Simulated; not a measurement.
H interstitial in 3C silicon carbide. Level of theory: PBE, PAW (plane waves to 420 eV).

The input as run:

Input:
```yaml
crystal:
  lattice:
    - [8.76, 0.0, 0.0]
    - [0.0, 0.0, -8.76]
    - [0.0, 8.76, 0.0]
  atoms:
    - { symbol: Si, position: [0.0014112842, -0.0060058672, -0.0029750552] }
    - { symbol: Si, position: [-0.0060352464, 0.253151997, 0.2507441997] }
    - { symbol: Si, position: [0.2439890489, -0.0000205273, 0.2532834681] }
    - { symbol: Si, position: [0.2536447031, 0.2557594205, -0.0006770019] }
    - { symbol: C, position: [0.119451125, 0.125053887, 0.3790149969] }
    - { symbol: C, position: [0.1207035407, 0.3799700932, 0.123063062] }
    - { symbol: C, position: [0.3734765313, 0.1183559768, 0.1243298386] }
    - { symbol: C, position: [0.3692256321, 0.3781058342, 0.3730191956] }
    - { symbol: Si, position: [-0.0055478553, 0.0037647334, 0.5014004291] }
    - { symbol: Si, position: [0.0019591013, 0.2442328916, 0.7531329699] }
    - { symbol: Si, position: [0.2503083835, 0.0067592209, 0.7489365388] }
    - { symbol: Si, position: [0.2531762044, 0.2507130544, 0.4939736914] }
    - { symbol: C, position: [0.1202431944, 0.1248983229, 0.8799270254] }
    - { symbol: C, position: [0.1252418724, 0.3748559126, 0.6240119303] }
    - { symbol: C, position: [0.3743739327, 0.1256720782, 0.6245396786] }
    - { symbol: C, position: [0.3698566695, 0.3705218111, 0.8756364686] }
    - { symbol: Si, position: [0.0020715555, 0.5047508239, 0.0044778842] }
    - { symbol: Si, position: [0.0004955623, 0.7466884934, 0.2559750698] }
    - { symbol: Si, position: [0.2464005427, 0.4974667419, 0.2447521788] }
    - { symbol: Si, position: [0.2560998105, 0.7468855281, 0.0000741153] }
    - { symbol: C, position: [0.1254288717, 0.6253229437, 0.3758759689] }
    - { symbol: C, position: [0.1191944355, 0.8730181564, 0.121953554] }
    - { symbol: C, position: [0.3752160314, 0.6254625735, 0.1258915724] }
    - { symbol: C, position: [0.3741266119, 0.8812300185, 0.3777087228] }
    - { symbol: Si, position: [0.0008373481, 0.4995272477, 0.499638201] }
    - { symbol: Si, position: [0.0001706901, 0.7491038347, 0.749527456] }
    - { symbol: Si, position: [0.2491527843, 0.4996047439, 0.7495739211] }
    - { symbol: Si, position: [0.2490884241, 0.7502931173, 0.4996276337] }
    - { symbol: C, position: [0.1244551516, 0.6247994201, 0.8758476161] }
    - { symbol: C, position: [0.1251154331, 0.8747532357, 0.6240093801] }
    - { symbol: C, position: [0.3745609509, 0.6257491315, 0.6244508342] }
    - { symbol: C, position: [0.3723505238, 0.8717099861, 0.8696084138] }
    - { symbol: Si, position: [0.5003276807, -0.0067455314, -0.0011417302] }
    - { symbol: Si, position: [0.5039940846, 0.2446554401, 0.2515479291] }
    - { symbol: Si, position: [0.7557468702, -0.0010050354, 0.2464116154] }
    - { symbol: Si, position: [0.7432469178, 0.2500003287, 0.0011441141] }
    - { symbol: C, position: [0.6244367879, 0.1257747841, 0.3746284534] }
    - { symbol: C, position: [0.6240945854, 0.3745274907, 0.1248881769] }
    - { symbol: C, position: [0.8768200159, 0.126038866, 0.1315208448] }
    - { symbol: C, position: [0.8703831913, 0.3800072039, 0.3757253304] }
    - { symbol: Si, position: [0.4998323732, -0.0004983846, 0.5008826433] }
    - { symbol: Si, position: [0.5004858159, 0.250054377, 0.7509036433] }
    - { symbol: Si, position: [0.7502172885, -0.0003169198, 0.750952834] }
    - { symbol: Si, position: [0.7500928152, 0.2507020103, 0.500744387] }
    - { symbol: C, position: [0.6254091016, 0.1252462771, 0.875909686] }
    - { symbol: C, position: [0.6251633537, 0.3749753813, 0.6260140289] }
    - { symbol: C, position: [0.8755538323, 0.1242124983, 0.6253586865] }
    - { symbol: C, position: [0.880796013, 0.3727433996, 0.8778682929] }
    - { symbol: Si, position: [0.499268098, 0.5005427215, -0.0004746768] }
    - { symbol: Si, position: [0.5008165359, 0.7494388586, 0.250271909] }
    - { symbol: Si, position: [0.7493804442, 0.5002310677, 0.2492136772] }
    - { symbol: Si, position: [0.7489925193, 0.7499344301, -0.0001903372] }
    - { symbol: C, position: [0.6250524692, 0.6239950133, 0.3747931335] }
    - { symbol: C, position: [0.6244110912, 0.8747790592, 0.1258123526] }
    - { symbol: C, position: [0.8748296697, 0.6239874239, 0.1249650386] }
    - { symbol: C, position: [0.8782095002, 0.8808356812, 0.3765990778] }
    - { symbol: Si, position: [0.4991960615, 0.5002584267, 0.4994148132] }
    - { symbol: Si, position: [0.4998529748, 0.751016058, 0.7500394311] }
    - { symbol: Si, position: [0.749318072, 0.5007416779, 0.7502010799] }
    - { symbol: Si, position: [0.7499335157, 0.7490516255, 0.5003895007] }
    - { symbol: C, position: [0.6243531775, 0.6242487268, 0.87526973] }
    - { symbol: C, position: [0.6257932724, 0.8756413955, 0.6248780335] }
    - { symbol: C, position: [0.8750593542, 0.6244826086, 0.6258856232] }
    - { symbol: C, position: [0.8800204065, 0.8731728796, 0.8707139451] }
    - { symbol: H, position: [0.1282027947, 0.1285973464, 0.1298697353] }
  host:
    repeats: [2, 2, 2]
    atoms:
      - { symbol: Si, position: [0.0, 0.0, 0.0] }
      - { symbol: Si, position: [0.0, 0.5, 0.5] }
      - { symbol: Si, position: [0.5, 0.0, 0.5] }
      - { symbol: Si, position: [0.5, 0.5, 0.0] }
      - { symbol: C, position: [0.25, 0.25, 0.75] }
      - { symbol: C, position: [0.25, 0.75, 0.25] }
      - { symbol: C, position: [0.75, 0.25, 0.25] }
      - { symbol: C, position: [0.75, 0.75, 0.75] }
basis:
  ecutwfc: 420
  ecutrho_ratio: 4
  xc_grid: 2
kpoints:
  mp_grid: { grid: [2, 2, 2], shift: [0.5, 0.5, 0.5] }
hamiltonian:
  xc: pbe
  dispersion: none
  pseudopotentials: { kind: paw }
total_charge: 1
scf:
  n_extra_bands: 10
  occupations: { method: fermi_dirac, width: 0.01 }
relax:
  f_tol: 0.02
  max_steps: 90
checkpoint:
  write: qp1m0.run
  write_every: 1000
output:
  forces: true
  charged_corrections:
    epsilon: 7.003
    static_epsilon: 10.389
    defect_position: [0.125, 0.125, 0.125]
```

Output (later SCF tables left out, long numbers rounded):

```
Relaxation: its limit of steps is 90 (relax.max_steps)
WARN dft: RAYON_NUM_THREADS=4 ignored (pool sized by the plan → 4); use --threads N
Pseudopotentials: kind: paw
Pseudopotential: Si, paw, valence charge 4
Pseudopotential: C, paw, valence charge 4
Pseudopotential: H, paw, valence charge 1
Functional definition: PBE
Crystal: 65 atoms, lattice volume = 672.221 Å³
Basis set: ecut = 420 eV, 13205 PW (Γ), exchange–correlation on 120×120×120 points (8 copies of the dense FFT grid, shifted against one another)
Bands: 138, of which v1, the nominal top of the filled ones, is band 128 counted from 1 (127 counted from 0)
Symmetry: 1 space group operations
Space group: P1 (ITA 1), of the structure as read, at distance tolerance 8.8e-5 Å
k-points: 4 of 8 (time reversal used)
Initial density: superposition of atomic densities (neutral atoms scaled as one to the charged cell's electrons …
Initial wavefunctions: pseudopotential atomic-orbital guess
Eigensolver: davidson
Functional: x = pbe(κ = 0.804, μ = 0.219515), c = pbe(β = 0.066725)
SCF iter   1: F=—  HF=-28410.469907 eV  |F-HF|=—  |Δ(HF+E_count)|=         —  Δρ=8.86e-3  dr2=1.00e0  ethr=1.77e-3  ⟨swp⟩=7.0  Hψ=2873  notcnv=0
all-band conjugate gradients solve this SCF's bands
preconditioner: auto → Resta (q_TF=auto, 2.323 Å⁻¹)
SCF iter   2: F=—  HF=-28410.269698 eV  |F-HF|=—  |Δ(HF+E_count)|=   2.00e-1  Δρ=3.57e-3  dr2=1.47e-1  ethr=3.91e-4  ⟨swp⟩=3.0  Hψ=1106  notcnv=0  defer=15
SCF iter   3: F=—  HF=-28410.238311 eV  |F-HF|=—  |Δ(HF+E_count)|=   3.14e-2  Δρ=9.87e-4  dr2=8.65e-3  ethr=5.74e-5  ⟨swp⟩=3.0  Hψ=962  notcnv=0  defer=18
SCF iter   4: F=—  HF=-28410.238079 eV  |F-HF|=—  |Δ(HF+E_count)|=   2.32e-4  Δρ=7.18e-4  dr2=7.12e-3  ethr=3.38e-6  ⟨swp⟩=2.5  Hψ=960  notcnv=0  defer=18
SCF iter   5: F=—  HF=-28410.237193 eV  |F-HF|=—  |Δ(HF+E_count)|=   8.86e-4  Δρ=3.58e-4  dr2=1.72e-3  ethr=2.78e-6  ⟨swp⟩=1.0  Hψ=534  notcnv=0  defer=18
SCF iter   6: F=—  HF=-28410.236934 eV  |F-HF|=—  |Δ(HF+E_count)|=   2.59e-4  Δρ=7.28e-5  dr2=6.92e-5  ethr=6.71e-7  ⟨swp⟩=2.0  Hψ=538  notcnv=0  defer=18
SCF iter   7: F=-28410.236928 eV  HF=-28410.236930 eV  |F-HF|=1.48e-6  |Δ(HF+E_count)|=   4.46e-6  Δρ=1.89e-5  dr2=2.84e-6  ethr=3.91e-9  ⟨swp⟩=3.0  Hψ=2389  notcnv=0
SCF 1 converged in 7 iterations: F = -28410.236928 eV  dr2 = 2.84e-6
relax step   1: F+E_penalty+E_count = -28410.23692824 eV  Δ(F+E_penalty+E_count) = +0.000e0 eV  max|allowed force component| = 1.791e0 eV/Å  Δτ_max = 0.0000 Å  (7 SCF iters, dr2 threshold 1.00e-5 eV, accepted)
relax step   2: F+E_penalty+E_count = -28411.12756528 eV  Δ(F+E_penalty+E_count) = -8.906e-1 eV  max|allowed force component| = 1.125e0 eV/Å  Δτ_max = 0.0618 Å  (5 SCF iters, dr2 threshold 1.00e-4 eV, accepted)
relax step   3: F+E_penalty+E_count = -28411.53003639 eV  Δ(F+E_penalty+E_count) = -4.025e-1 eV  max|allowed force component| = 6.908e-1 eV/Å  Δτ_max = 0.2000 Å  (5 SCF iters, dr2 threshold 7.91e-5 eV, accepted)
relax step   4: F+E_penalty+E_count = -28411.80196467 eV  Δ(F+E_penalty+E_count) = -2.719e-1 eV  max|allowed force component| = 9.031e-1 eV/Å  Δτ_max = 0.2000 Å  (4 SCF iters, dr2 threshold 1.00e-4 eV, accepted)
relax step   5: F+E_penalty+E_count = -28412.08118959 eV  Δ(F+E_penalty+E_count) = -2.792e-1 eV  max|allowed force component| = 9.587e-1 eV/Å  Δτ_max = 0.1951 Å  (4 SCF iters, dr2 threshold 1.00e-4 eV, accepted)
relax step   6: F+E_penalty+E_count = -28412.36820141 eV  Δ(F+E_penalty+E_count) = -2.870e-1 eV  max|allowed force component| = 9.225e-1 eV/Å  Δτ_max = 0.1950 Å  (4 SCF iters, dr2 threshold 1.00e-4 eV, accepted)
relax step   7: F+E_penalty+E_count = -28412.63522342 eV  Δ(F+E_penalty+E_count) = -2.670e-1 eV  max|allowed force component| = 1.144e0 eV/Å  Δτ_max = 0.2000 Å  (5 SCF iters, dr2 threshold 1.00e-4 eV, accepted)
relax step   8: F+E_penalty+E_count = -28412.98148465 eV  Δ(F+E_penalty+E_count) = -3.463e-1 eV  max|allowed force component| = 1.478e0 eV/Å  Δτ_max = 0.1955 Å  (5 SCF iters, dr2 threshold 1.00e-4 eV, accepted)
relax step   9: F+E_penalty+E_count = -28413.27126452 eV  Δ(F+E_penalty+E_count) = -2.898e-1 eV  max|allowed force component| = 1.421e0 eV/Å  Δτ_max = 0.1953 Å  (5 SCF iters, dr2 threshold 1.00e-4 eV, accepted)
relax step  10: F+E_penalty+E_count = -28413.40350362 eV  Δ(F+E_penalty+E_count) = -1.322e-1 eV  max|allowed force component| = 5.936e-1 eV/Å  Δτ_max = 0.1946 Å  (5 SCF iters, dr2 threshold 1.00e-4 eV, accepted)
relax step  11: F+E_penalty+E_count = -28413.42767701 eV  Δ(F+E_penalty+E_count) = -2.417e-2 eV  max|allowed force component| = 1.123e-1 eV/Å  Δτ_max = 0.1654 Å  (4 SCF iters, dr2 threshold 6.15e-5 eV, accepted)
relax step  12: F+E_penalty+E_count = -28413.42981680 eV  Δ(F+E_penalty+E_count) = -2.140e-3 eV  max|allowed force component| = 2.633e-2 eV/Å  Δτ_max = 0.0341 Å  (5 SCF iters, dr2 threshold 7.89e-7 eV, accepted)
relax step  13: F+E_penalty+E_count = -28413.42991907 eV  Δ(F+E_penalty+E_count) = -1.023e-4 eV  max|allowed force component| = 8.875e-3 eV/Å  Δτ_max = 0.0199 Å  (5 SCF iters, accepted)
NSCF: frozen V_eff on 4 k-points
the band table was solved once a step of the walk had ended and its energy, with any forces and stress, was formed, with the checks that follow a solve (2472 …
SCF converged after 5 iterations
Stability not checked: this state was not tested for a lower state beside it, because too few of the mixer's solves of this state at the end of the SCF gave a …
Free energy (F): -28413.429919 eV
Harris-Foulkes:  -28413.429919 eV  (|F-HF|=3.33e-9)
Internal energy: -28413.429919 eV  (E = F + TS)
E sigma→0 (E₀):  -28413.429919 eV
Fermi energy:    10.281424 eV
--- Per-component energies (eV) ---
  E_band       = 876.656474
  E_kinetic    = 4319.282423
  E_local      = -3378.950805  (includes V_loc(G=0)·N_el)
  E_nonlocal   = 1651.172260
  E_hartree    = 1033.082994
  E_xc         = -3367.319486
  E_vxc        = -3488.478687  (∫ρ·V_xc dr)
  E_paw        = -19584.460506  (= ΣΔE_a)
  E_vpaw       = -292.531952  (= ΣTr[D̂ρ^β])
  E_aug_tail   = -0.000808  (compensation charges beyond the density's cutoff)
  E_ewald      = -9086.235990
  E_smearing   = -0.000000  (= −TS)
  E_closure    = -0.000000  (closes the sum)
  E_deformation_potential = 17.847747  (in the stress; not in F)
  Σ components = -28413.429919   (vs F -28413.429919, Δ=0.00e0)
  [band-id]    e_kinetic+e_local+e_nonlocal+2·e_hartree+e_vxc+e_vpaw+e_augmentation_tail = 876.658418   (vs E_band 876.656474, Δ=1.94e-3)
--- Forces (eV/Å), atoms counted from 1 ---
  atom   1  Si    -0.00039099     0.00046970     0.00039073
  atom   2  Si     0.00202093     0.00038720     0.00012553
  atom   3  Si     0.00093105     0.00071733     0.00160084
  atom   4  Si     0.00061530    -0.00219940    -0.00018789
  atom   5  C      0.00069632    -0.00033305    -0.00050193
  atom   6  C      0.00071137     0.00122800    -0.00015890
  atom   7  C     -0.00887361     0.00610216    -0.00532858
  atom   8  C     -0.00216990    -0.00139698     0.00080235
  atom   9  Si    -0.00063769     0.00072849     0.00017148
  atom  10  Si    -0.00084389    -0.00009801    -0.00077005
  atom  11  Si    -0.00001907     0.00038844     0.00060276
  atom  12  Si    -0.00007870    -0.00056143     0.00016549
  atom  13  C      0.00049699     0.00075365    -0.00078120
  atom  14  C      0.00043539    -0.00003330     0.00029680
  atom  15  C     -0.00029934     0.00041559     0.00018181
  atom  16  C     -0.00006693     0.00177294     0.00120238
  atom  17  Si     0.00009347    -0.00039977    -0.00052803
  atom  18  Si    -0.00078241    -0.00028645     0.00007617
  atom  19  Si     0.00014389     0.00013927     0.00061787
  atom  20  Si    -0.00038405    -0.00096111    -0.00042243
  atom  21  C      0.00055504    -0.00045275     0.00060510
  atom  22  C     -0.00006114     0.00038545    -0.00063956
  atom  23  C     -0.00047676     0.00000139     0.00022682
  atom  24  C     -0.00069195    -0.00048267    -0.00108940
  atom  25  Si    -0.00062262     0.00017355    -0.00077713
  atom  26  Si    -0.00026495    -0.00051711     0.00008849
  atom  27  Si    -0.00159163    -0.00036386    -0.00126427
  atom  28  Si     0.00067713     0.00062128     0.00048035
  atom  29  C     -0.00007983     0.00070043     0.00041614
  atom  30  C     -0.00026819    -0.00027848    -0.00052590
  atom  31  C     -0.00027030     0.00005856     0.00128501
  atom  32  C      0.00059476     0.00000045     0.00008048
  atom  33  Si    -0.00059798     0.00019601    -0.00081255
  atom  34  Si     0.00067195     0.00040523     0.00059994
  atom  35  Si    -0.00033672    -0.00023411     0.00015211
  atom  36  Si     0.00009624    -0.00141567     0.00090470
  atom  37  C     -0.00091293    -0.00078334    -0.00082749
  atom  38  C     -0.00130981    -0.00021136     0.00093168
  atom  39  C      0.00006279     0.00005328     0.00004828
  atom  40  C      0.00067725    -0.00026037     0.00026199
  atom  41  Si     0.00029275     0.00036005     0.00057376
  atom  42  Si     0.00126598    -0.00055902     0.00053904
  atom  43  Si    -0.00020587     0.00000059    -0.00013534
  atom  44  Si     0.00046946     0.00084657     0.00045919
  atom  45  C      0.00087212     0.00002590    -0.00007779
  atom  46  C     -0.00065004    -0.00063821     0.00001805
  atom  47  C      0.00142255     0.00019033    -0.00036073
  atom  48  C      0.00049299     0.00102411     0.00033265
  atom  49  Si     0.00041345     0.00023892    -0.00105619
  atom  50  Si     0.00032669     0.00058711     0.00010654
  atom  51  Si     0.00005753     0.00062994    -0.00122414
  atom  52  Si     0.00020047    -0.00030635    -0.00001960
  atom  53  C      0.00015870    -0.00031462     0.00034376
  atom  54  C      0.00076160     0.00048988    -0.00009813
  atom  55  C      0.00036919    -0.00001777    -0.00003142
  atom  56  C      0.00004804    -0.00048797    -0.00012670
  atom  57  Si     0.00093584    -0.00037776    -0.00017790
  atom  58  Si    -0.00003990    -0.00027454    -0.00018901
  atom  59  Si     0.00018795    -0.00042640    -0.00035268
  atom  60  Si     0.00007097     0.00082275    -0.00005854
  atom  61  C     -0.00064065     0.00013706     0.00057202
  atom  62  C      0.00000635    -0.00062320    -0.00006621
  atom  63  C      0.00034621    -0.00000743     0.00029428
  atom  64  C      0.00056522    -0.00023606    -0.00037936
  atom  65  H      0.00490702    -0.00541042     0.00343777
  max |Σ_I F_I| component: 1.03e-4 eV/Å
--- Charged-cell corrections in eV (Makov–Payne, q = +1.000 e, ε = 10.389) ---
  F (periodic)     = -28413.429919  (uncorrected; the corrections below are reported, never added to it)
  E_corr1          = +0.224465  (monopole, q²α_M/2εL)
  F Makov-Payne    = -28413.205454  (F + E_corr1; no measured alignment; for a localised charge, not one spread in a band: unchecked)
  no potential alignment in this run, which stands beside a crystal …
--- Band table (eV) ---
--- Relaxed structure (13 steps of the walk, 13 accepted, 0 SCFs on fresh bases) ---
  F+E_penalty+E_count = -28413.42991907 eV   max|allowed force component| = 8.875e-3 eV/Å
  atoms:
    - { symbol: Si, position: [-0.003288, -0.000963, -0.000897] }
    - { symbol: Si, position: [-0.003838, 0.248406, 0.248549] }
    - { symbol: Si, position: [0.242601, -0.013629, 0.255535] }
    - { symbol: Si, position: [0.243102, 0.255189, -0.012629] }
    - { symbol: C, position: [0.122660, 0.122442, 0.373762] }
    - { symbol: C, position: [0.122637, 0.373592, 0.122744] }
    - { symbol: C, position: [0.370065, 0.128956, 0.128357] }
    - { symbol: C, position: [0.373066, 0.373781, 0.373979] }
    - { symbol: Si, position: [-0.003951, -0.001781, 0.500038] }
    - { symbol: Si, position: [-0.003782, 0.249507, 0.748022] }
    - { symbol: Si, position: [0.246874, -0.001386, 0.747838] }
    - { symbol: Si, position: [0.247778, 0.248535, 0.499817] }
    - { symbol: C, position: [0.121612, 0.123393, 0.872532] }
    - { symbol: C, position: [0.122362, 0.373689, 0.623552] }
    - { symbol: C, position: [0.372465, 0.123675, 0.624038] }
    - { symbol: C, position: [0.373529, 0.375768, 0.871717] }
    - { symbol: Si, position: [-0.003879, 0.499715, -0.001538] }
    - { symbol: Si, position: [-0.003871, 0.747727, 0.249748] }
    - { symbol: Si, position: [0.247725, 0.499538, 0.248737] }
    - { symbol: Si, position: [0.246889, 0.747475, -0.001270] }
    - { symbol: C, position: [0.122360, 0.623383, 0.373918] }
    - { symbol: C, position: [0.121501, 0.872196, 0.123423] }
    - { symbol: C, position: [0.372464, 0.623789, 0.123884] }
    - { symbol: C, position: [0.373605, 0.871535, 0.375872] }
    - { symbol: Si, position: [-0.002760, 0.498883, 0.499106] }
    - { symbol: Si, position: [-0.003375, 0.748918, 0.749139] }
    - { symbol: Si, position: [0.246647, 0.500115, 0.747643] }
    - { symbol: Si, position: [0.246601, 0.747429, 0.500376] }
    - { symbol: C, position: [0.121875, 0.623783, 0.873725] }
    - { symbol: C, position: [0.121905, 0.873560, 0.624049] }
    - { symbol: C, position: [0.372429, 0.624397, 0.624558] }
    - { symbol: C, position: [0.370857, 0.874823, 0.875095] }
    - { symbol: Si, position: [0.497240, -0.003250, -0.002665] }
    - { symbol: Si, position: [0.505999, 0.253494, 0.253345] }
    - { symbol: Si, position: [0.747873, -0.001106, 0.249443] }
    - { symbol: Si, position: [0.747873, 0.249247, -0.000903] }
    - { symbol: C, position: [0.623837, 0.123537, 0.375154] }
    - { symbol: C, position: [0.623979, 0.375157, 0.123634] }
    - { symbol: C, position: [0.872142, 0.123657, 0.123865] }
    - { symbol: C, position: [0.872937, 0.373706, 0.373929] }
    - { symbol: Si, position: [0.497843, -0.001016, 0.500009] }
    - { symbol: Si, position: [0.497625, 0.249250, 0.747825] }
    - { symbol: Si, position: [0.746575, -0.001209, 0.749953] }
    - { symbol: Si, position: [0.748288, 0.249408, 0.499940] }
    - { symbol: C, position: [0.620023, 0.124717, 0.876041] }
    - { symbol: C, position: [0.622672, 0.374111, 0.624042] }
    - { symbol: C, position: [0.871596, 0.123840, 0.624835] }
    - { symbol: C, position: [0.872011, 0.373945, 0.873821] }
    - { symbol: Si, position: [0.497841, 0.499844, -0.000957] }
    - { symbol: Si, position: [0.497714, 0.747463, 0.249428] }
    - { symbol: Si, position: [0.748364, 0.499766, 0.249603] }
    - { symbol: Si, position: [0.746665, 0.749683, -0.001017] }
    - { symbol: C, position: [0.622691, 0.623774, 0.374370] }
    - { symbol: C, position: [0.620195, 0.875597, 0.125006] }
    - { symbol: C, position: [0.871663, 0.624600, 0.124019] }
    - { symbol: C, position: [0.872009, 0.873633, 0.374175] }
    - { symbol: Si, position: [0.497727, 0.499546, 0.499802] }
    - { symbol: Si, position: [0.497438, 0.749282, 0.749461] }
    - { symbol: Si, position: [0.747260, 0.499392, 0.749060] }
    - { symbol: Si, position: [0.747243, 0.748854, 0.499622] }
    - { symbol: C, position: [0.622209, 0.624505, 0.874264] }
    - { symbol: C, position: [0.622161, 0.874122, 0.624656] }
    - { symbol: C, position: [0.872267, 0.623894, 0.624097] }
    - { symbol: C, position: [0.872018, 0.874331, 0.874522] }
    - { symbol: H, position: [0.280692, 0.191266, 0.195569] }
```
